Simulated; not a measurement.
**BAs under load (space group Imm2): band-edge transport data**

Data:

```xyz
2
Lattice="-0.0351 2.3503 2.4011 2.3503 -0.0351 2.4011 2.3153 2.3153 0.0000" Properties=species:S:1:pos:R:3 pbc="T T T"
B      0.0000     0.0000    -0.0071
As     1.1576     1.1576     1.2076
```

All values below come from r2SCAN with spin-orbit coupling, rigid bands (plane waves, PAW). Condition of this run: uniaxial stress along [110] of 9.6 GPa (compression positive) (the target of the relaxation). Geometry: cell and atoms relaxed with PBEsol, then loaded as said.

```
Quantity                                                                                                                                                           Value
---------------------------------------------------------------------------------------------------------------------------------------  -------------------------------
band gap                                                                                                                                                         0.99 eV
electron conductivity mass (300 K, dilute)                                                                                               0.36 (x), 0.36 (y), 0.22 (z) mₑ
hole conductivity mass (300 K, dilute)                                                                                                   0.24 (x), 0.24 (y), 0.25 (z) mₑ
effective density of states N_c (300 K)                                                                                                                      2.2e19 cm⁻³
effective density of states N_v (300 K)                                                                                                                      5.0e18 cm⁻³
density-of-states mass, electrons                                                                                                                                0.91 mₑ
density-of-states mass, holes                                                                                                                                    0.34 mₑ
Seebeck coefficient, n-type 1e19 cm⁻³, 300 K                                                                                                                   -286 μV/K
best n-type power factor at 300 K for τ = 10 fs (best axis; densities from 1e16 to 1e21 cm⁻³ tried, whether or not they can be reached)     16.1 μW/(cm·K²) at 1e20 cm⁻³
Seebeck coefficient, p-type 1e19 cm⁻³, 300 K                                                                                                                    172 μV/K
```

The masses are given along the cubic axes x, y and z, which are not all principal axes under [110] stress. For holes this hides a strong anisotropy: at 1e16 cm⁻³ and 300 K the xy element of σ/τ is 9.8e14 S/(m s), against 1.18e15 for xx and yy, so holes are much lighter along [110] than along [1-10].

Rigid bands; masses and Seebeck coefficients take one relaxation time τ for all states and one kind of carrier; polarons and phonon drag are left out. Geometry: cell and atoms relaxed with PBEsol.
